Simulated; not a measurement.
## Response to strain in Ag

The parent structure is Ag in the fcc (Cu type) structure (space group Fm-3m, No. 225; a = 4.0009 Å; relaxed with 0.1 eV smearing). Axes: x, y, z lie along the cube axes.

Strains are applied to the cell and any free atomic positions relax; under biaxial strain the out-of-plane vector relaxes too.

All numbers come from DFT with LDA, PAW potentials and a 420 eV plane-wave cutoff, without spin-orbit coupling.

Candidates:
(a) biaxial strain −2.00 %, plane normal [001], relaxed out of plane
(b) biaxial strain −1.00 %, plane normal [001], relaxed out of plane
(c) biaxial strain +2.00 %, plane normal [001], relaxed out of plane
(d) biaxial strain +2.50 %, plane normal [001], relaxed out of plane
(e) biaxial strain −1.50 %, plane normal [001], relaxed out of plane

**Question.** Order them by out-of-plane strain, lowest first.

**Answer.** (d) biaxial strain +2.50 %, plane normal [001], relaxed out of plane (-3.82 %), (c) biaxial strain +2.00 %, plane normal [001], relaxed out of plane (-3.03 %), (b) biaxial strain −1.00 %, plane normal [001], relaxed out of plane (+1.46 %), (e) biaxial strain −1.50 %, plane normal [001], relaxed out of plane (+2.19 %), (a) biaxial strain −2.00 %, plane normal [001], relaxed out of plane (+2.92 %)

Stability against distortions was not tested.
